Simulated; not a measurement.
## A computed series for MgSe: response to strain

The reference is MgSe in the rock salt structure (space group Fm-3m, No. 225; a = 5.391 Å). Axes: x, y, z lie along the cube axes.

Strains are applied to the cell and any free atomic positions relax; under biaxial strain the out-of-plane vector relaxes too.

Level of theory: plane-wave PAW DFT at the LDA level (unnamed code 420 eV), without spin-orbit coupling.

```tsv
biaxial strain, plane normal [001], relaxed out of plane (%)	band gap (eV)
0	1.72
0.5	1.67
1	1.62
1.5	?
2	1.54
2.5	1.50
3	1.46
```

**Question.** Fit E_g = E₀ + Dε (ε in %) to the rows shown and predict the withheld row.

**Answer.** Least squares on the printed values gives E₀ = 1.71 eV, D = -85.7 meV per % of strain (largest residual 0.01 eV); this predicts 1.59 eV, and the run gives 1.58 eV, in agreement.

Stability against distortions was not tested.
